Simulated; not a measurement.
Step 2 of the relaxation of Eu on the B site in zinc-blende BN, charge 0: positions (Å) and forces (eV/Å). Method: PBE, PAW (plane waves to 420 eV). 2×2×2 shifted k-points, spin-polarised from a moment of 6 μB. The relaxation began from the geometry relaxed at the charge before, with small random moves. Other starts of this defect can end lower.

```
64
Lattice="7.2497 0.0000 0.0000 0.0000 0.0000 -7.2497 0.0000 7.2497 0.0000" Properties=species:S:1:pos:R:3:forces:R:3 pbc="T T T"
Eu     0.0111     0.0068    -0.0137   -0.0937   -0.2018    0.3452
B     -0.0537     1.8901    -1.8517    0.2104   -0.2298   -0.7907
B      1.8587     1.8586     0.0374    0.3884    0.5992    0.0636
B      1.8769    -0.0522    -1.8760   -0.2819    0.1169    0.0555
N      0.8876     2.7181    -0.9155    0.1606    0.2340    0.5818
N      0.9093     0.8999    -2.7314   -0.4260   -0.0799    0.5501
N      2.7135     0.8959    -0.9053    0.0752    0.1427   -0.0677
N      2.7114     2.7200    -2.7220   -0.0025   -0.0793    0.0245
B     -0.0077     3.6451     0.0104   -0.0326   -0.3570   -0.3611
B      0.0247     5.3837    -1.8760    0.4156   -0.0463    0.1573
B      1.8706     5.3886    -0.0686   -0.0387   -0.3634    0.6922
B      1.8108     3.6154    -1.8227    0.0584   -0.0960   -0.1410
N      1.1473     6.0927    -1.1478   -0.0474    0.2221   -0.6188
N      0.9008     4.4929    -2.7627    0.0151    0.0537   -0.0013
N      2.7562     4.4871    -0.9151    0.0409    0.0712   -0.0696
N      2.7554     6.3403    -2.7645    0.0842   -0.1412   -0.0339
B      0.0067     0.0069    -3.6355   -0.3267   -0.1481    0.2489
B      0.0259     1.8726    -5.3774    0.4779    0.1499   -0.1566
B      1.8070     1.8123    -3.6098    0.2580    0.3253   -0.1478
B      1.8785     0.0543    -5.3876   -0.3865   -0.1992   -0.0570
N      0.9045     2.7631    -4.4871   -0.0875   -0.0620   -0.1615
N      1.1494     1.1593    -6.1074   -0.2444   -0.1294    0.3502
N      2.7528     0.9084    -4.4913    0.2297    0.1355    0.0316
N      2.7641     2.7700    -6.3381   -0.4165   -0.3705   -0.2959
B     -0.0079     3.6311    -3.6273    0.0698   -0.1192   -0.0279
B     -0.0345     5.3927    -5.3791   -0.7033   -0.2570   -0.1495
B      1.8078     5.4336    -3.6415    0.1395   -0.1612   -0.0109
B      1.8118     3.6440    -5.4356    0.0837   -0.2039    0.1468
N      0.8893     6.3452    -4.5383    0.2861    0.3203   -0.0052
N      0.8929     4.5248    -6.3495    0.1386    0.5217   -0.0940
N      2.7079     4.5306    -4.5344    0.0338    0.1223    0.0317
N      2.7005     6.3475    -6.3475    0.4666    0.2090   -0.3160
B      3.6413     0.0081    -0.0124   -0.8821   -0.2637    0.3837
B      3.6081     1.8264    -1.8267   -0.1300   -0.0775    0.0213
B      5.3877     1.8766    -0.0699   -0.3909    0.1034    0.8302
B      5.3747     0.0704    -1.8708    0.1556   -0.6202    0.0154
N      4.4849     2.7609    -0.9123   -0.0603    0.1198   -0.1932
N      4.4907     0.9089    -2.7639   -0.1548    0.2249   -0.0731
N      6.1054     1.1619    -1.1430   -0.2414   -0.1417   -0.4685
N      6.3345     2.7654    -2.7655   -0.0866   -0.0857    0.1679
B      3.6204     3.6312    -0.0011    0.0675   -0.1043    0.0246
B      3.6329     5.4347    -1.8211   -0.0282   -0.1721   -0.1469
B      5.3703     5.3922     0.0283    0.0904   -0.0668    0.4858
B      5.4162     3.6353    -1.8322    0.1798    0.2566    0.1738
N      4.5137     6.3514    -0.8949    0.5222    0.1448   -0.4844
N      4.5242     4.5337    -2.7225   -0.0757   -0.0267    0.0399
N      6.3437     4.5501    -0.9024   -0.1840   -0.3434   -0.0236
N      6.3476     6.3421    -2.7094   -0.1335    0.6142   -0.3514
B      3.6214    -0.0022    -3.6286   -0.0079    0.0803    0.0038
B      3.6331     1.8221    -5.4366    0.0379   -0.0348    0.0575
B      5.4345     1.8159    -3.6488   -0.2229    0.2311    0.1495
B      5.3633    -0.0562    -5.4006    0.1088    0.4757    0.5096
N      4.5265     2.7159    -4.5355    0.0641   -0.0332   -0.0575
N      4.5221     0.8894    -6.3570    0.3195    0.5235   -0.0238
N      6.3465     0.9148    -4.5328   -0.0767   -0.5276   -0.2313
N      6.3410     2.7286    -6.3502    0.0454   -0.2404   -0.1633
B      3.6152     3.6219    -3.6321    0.0081    0.0612    0.0523
B      3.6038     5.4297    -5.4299   -0.1182   -0.0375   -0.0776
B      5.4217     5.4266    -3.6157    0.0367    0.0829    0.0778
B      5.4289     3.6098    -5.4354   -0.2531    0.1561    0.0632
N      4.4806     6.3387    -4.4905    0.0785   -0.0395   -0.0635
N      4.4844     4.4948    -6.3425    0.1131    0.0768   -0.0494
N      6.3261     4.4869    -4.4906    0.2901    0.3610   -0.2307
N      6.0924     6.1233    -6.1068    0.3834   -0.6755   -0.1913
```

The cell's energy here lies 0.18 eV above the relaxed end, reached after 5 steps.
